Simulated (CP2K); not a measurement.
```
ZnO
1.0
    3.25975     0.00000     0.00000
   -1.62987     2.82303     0.00000
    0.00000     0.00000     5.22563
Zn O
2 2
Direct
  0.66667   0.33333   0.50957
  0.33333   0.66667   0.00000
  0.66667   0.33333   0.88200
  0.33333   0.66667   0.38200
```

Method: PBE, GAPW, pob-TZVP-rev2 basis, all electrons, non-relativistic run with CP2K.

The set-up and first iterations of a CP2K log for ZnO (P3m1, 4 atoms in the cell):

```
 GLOBAL| Method name                                                        CP2K
 GLOBAL| Project name                                                       calc
 GLOBAL| Run type                                                   ENERGY_FORCE

 CELL| Volume [angstrom^3]:                                            48.088123
 CELL| Vector a [angstrom]:       3.260     0.000     0.000   |a| =     3.259750
 CELL| Vector b [angstrom]:      -1.630     2.823     0.000   |b| =     3.259750
 CELL| Vector c [angstrom]:       0.000     0.000     5.226   |c| =     5.225630
 CELL| Angle (b,c), alpha [degree]:                                    90.000000
 CELL| Angle (a,c), beta  [degree]:                                    90.000000
 CELL| Angle (a,b), gamma [degree]:                                   120.000003
 CELL| Numerically orthorhombic:                                              NO
   [... lines left out ...]
 BRILLOUIN| K-point symmetry accuracy                               0.100000E-05
 BRILLOUIN| K-Point point group symmetrization                               OFF
 BRILLOUIN| Wavefunction type                                            COMPLEX
 BRILLOUIN| List of Kpoints [2 Pi/Bohr]                                       10
 BRILLOUIN| Number           Weight            X              Y              Z
 BRILLOUIN|     1           0.11111       -0.33333       -0.33333        0.00000
 BRILLOUIN|     2           0.11111       -0.33333       -0.33333        0.50000
 BRILLOUIN|     3           0.11111       -0.33333        0.00000        0.00000
   [... 7 lines left out ...]
 *******************************************************************************

 Extrapolation method: initial_guess

 Re-scaling the density matrix to get the right number of electrons
                  # Electrons              Trace(P)               Scaling factor
                           76                76.000                        1.000

 Number of electrons:                                                         76
 Number of occupied orbitals:                                                 38
 Number of molecular orbitals:                                                51

 Number of orbital functions:                                                116
 Number of independent orbital functions:                                    116
 SCF WAVEFUNCTION OPTIMIZATION

  Step     Update method      Time    Convergence         Total energy    Change
     1 NoMix/Diag. 0.30E+00      -     3.46182884     -3709.0406377512 -3.71E+03
     2 Broy./Diag. 0.30E+00      -     0.29173381     -3709.4335195559 -3.93E-01
     3 Broy./Diag. 0.30E+00      -     0.27247602     -3711.7262142733 -2.29E+00
     4 Broy./Diag. 0.30E+00      -     0.24048121     -3707.5638059458  4.16E+00
     5 Broy./Diag. 0.30E+00      -     0.18492508     -3711.3473104849 -3.78E+00
     6 Broy./Diag. 0.30E+00      -     0.46075685     -3704.9549754093  6.39E+00
```

### Question
How does the run end?

### Answer
The run ended unconverged after 100 iterations. It gives no final result for the task that was set. The log goes on:

```
   [... 90 lines left out ...]
    97 Broy./Diag. 0.30E+00      -    14.83458914     -3722.8413594352 -7.88E+01
    98 Broy./Diag. 0.30E+00      -    14.83402570     -3643.9886050202  7.89E+01
    99 Broy./Diag. 0.30E+00      -    14.83396405     -3722.8349548575 -7.88E+01
   100 Broy./Diag. 0.30E+00      -    14.83340102     -3643.9833264987  7.89E+01
  Leaving inner SCF loop after reaching   100 steps.

  Overlap energy of the core charge distribution:               0.00000000000000
  Self energy of the core charge distribution:              -1639.26325572920950
  Core Hamiltonian energy:                                  -2108.98973048040671
  Hartree energy:                                             106.84568894422341
  Exchange-correlation energy:                                -30.00973150979889

  GAPW| Exc from hard and soft atomic rho1:                  -141.15851670378549
  GAPW| local Eh = 1 center integrals:                        168.59221898024219
  Electronic entropic energy:                                  -0.00000157072859
  Fermi energy:                                                 0.87676540110317

  Total energy:                                             -3643.98332649873510
  Total energy (extrapolated to T->0):                      -3643.98332571337096

   [... lines left out ...]
 * /| |                                                                        *
 * / \                                                            qs_scf.F:702 *
 *******************************************************************************

 ===== Routine Calling Stack =====

            4 scf_env_do_scf
            3 qs_energies
            2 qs_forces
            1 CP2K
Abort(1) on node 0 (rank 0 in comm 0): application called MPI_Abort(MPI_COMM_WORLD, 1) - process 0
```

The starting cell has typed, rounded lattice constants, without a prior relaxation at this level. Its lattice was rescaled by up to half a per cent. One atom was moved a little off its site on purpose. Values carry the incompleteness of an atom-centred basis.

The run was DFT PBE, GAPW, pob-TZVP-rev2 basis, all electrons, non-relativistic. Main settings of its input:

| setting | value |
|---|---|
| CUTOFF | 400 Ry |
| REL_CUTOFF | 60 Ry |
| SMEAR/METHOD | FERMI_DIRAC |
| ELECTRONIC_TEMPERATURE | 232.09 K |
| KPOINTS/SCHEME | MONKHORST-PACK 3 3 2 |
| GAMMA_CENTERED | T |
| XC_FUNCTIONAL | PBE |
| Zn/BASIS_SET | pob-TZVP-rev2 |
| Zn/POTENTIAL | ALL |
| O/BASIS_SET | pob-TZVP-rev2 |
| O/POTENTIAL | ALL |
| METHOD | GAPW |
